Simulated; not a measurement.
# The (110) surface of alpha cristobalite (a metastable polymorph) in its 1x1 cell (cut with top plane 2 O, bottom plane 2 O), outermost plane spacing 0.28 Å in the ideal cut

These are HSE06, at the PBE geometry (plane waves to 420 eV, PAW) values and carry that method's errors.

Slab: 42 atoms, O28Si14, 12.0 Å thick at the start; k 2x2x1, smearing 0.025 eV, dipole-corrected; single point; on the structure that PBE left under its start's symmetry; no spin, no spin-orbit, no U.

```json
{
 "surface energy (mean of both faces)": "189 meV/Å²",
 "ionisation potential (bulk valence edge below the top vacuum level)": "10.33 eV",
 "electron affinity (the ionisation potential less the bulk band gap)": "3.04 eV",
 "gap_of_the_slab_on_its_k_mesh": "4.27 eV",
 "highest_filled_level_below_the_top_vacuum_level": "8.28 eV",
 "cost": "very roughly 70 core-minutes"
}
```
